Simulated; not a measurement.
Defect: interstitial H in rock-salt TiC, neutral cell. The step: one H atom jumps by itself; the atom moves 1.29 Å along (0.00, 0.00, -0.30) of the unit cell; the moving atom starts with neighbours C at 1.15; 3 Ti at 1.86 Å and ends with C at 1.15; 3 Ti at 1.86 Å. DFT values are from the program (plane-wave PAW, 420 eV unless said) in a cell of 64 host sites, spin-restricted, static, with no finite-size correction. Sites that were not tried may lie lower. For the PBE band: the saddle point's order was not checked, and it lies on a symmetry element of the cell, where a band can be held.

| Level | Forward barrier (eV) | Cost of the band or of the saddle's single point |
|---|---|---|
| CHGNet universal potential (has no charge state), its own band | 0.12 | - |
| PBE, a 2×2×2 k-point mesh shifted by half a step, band relaxed | 0.29 | roughly 50 core-minutes |
| PBE, a 4×4×4 k-point mesh shifted by half a step, same geometries | 0.29 | very roughly 17 core-minutes |
| r2SCAN at 500 eV, a 2×2×2 k-point mesh shifted by half a step, same geometries | 0.27 | roughly 4 core-minutes |

The program is a code for electronic structure.
